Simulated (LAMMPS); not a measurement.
MD of Al (fcc) with 50 % of Al sites Cu at zero pressure over temperature, 2048 atoms; each row names its start.

All values are model results, not measurements: classical MD, pair style adp, file AlCu.adp, run in LAMMPS.

```tsv
T (K), start	state	volume	enthalpy	first peak of g(r), Al-Cu	coordination number of Al by Cu
300, crystal	crystal; no diffusion seen in 30 ps	12.9308 ± 0.0008 Å³/atom	-3.5364 ± 0.0001 eV/atom	2.51 Å, height 6.2	6.04 (counted to 3.10 Å)
800, crystal	slow or partial motion within 30 ps, no clear phase	13.035 ± 0.008 Å³/atom	-3.3918 ± 0.0005 eV/atom	2.47 Å, height 4.6	6.00 (counted to 3.14 Å)
1090, melt	slow or partial motion within 60 ps, no clear phase	12.81 ± 0.03 Å³/atom	-3.366 ± 0.003 eV/atom	2.45 Å, height 4.6	6.53 (counted to 3.14 Å)
1320, melt	slow or partial motion within 60 ps, no clear phase	12.88 ± 0.03 Å³/atom	-3.296 ± 0.003 eV/atom	2.45 Å, height 4.2	6.53 (counted to 3.18 Å)
```

Caution (rows 300, crystal; 800, crystal): the random arrangement on the fcc lattice is imposed at the start, and need not be a phase that exists in equilibrium. At 800 K the fcc order is largely lost: Al has 13.7 neighbours on average instead of 12, so this row doesn't describe an fcc crystal.

Caution (rows 1090, melt; 1320, melt): enthalpy drifts during the constant-pressure average: a transition or slow ageing, so these values are not those of an equilibrium phase. The real alloy is an ordinary, fast-diffusing liquid at 1320 K; the sluggish, dense state here is a failure of this potential at this composition, and neither row should be read as the real melt.

States go by the mean squared displacement: a species diffuses where it passes 1.5 Å², still rises and gives D over 1e-6 cm²/s; a crystal has left its structure where atoms lie 0.35 Å off their sites on average or a cubic box changes its shape by 3 %, or the axial ratios of another lie 8 % off the starting cell's, which the potential's own relaxation can also do.

The ± values are statistical; the model's systematic error is not in them.
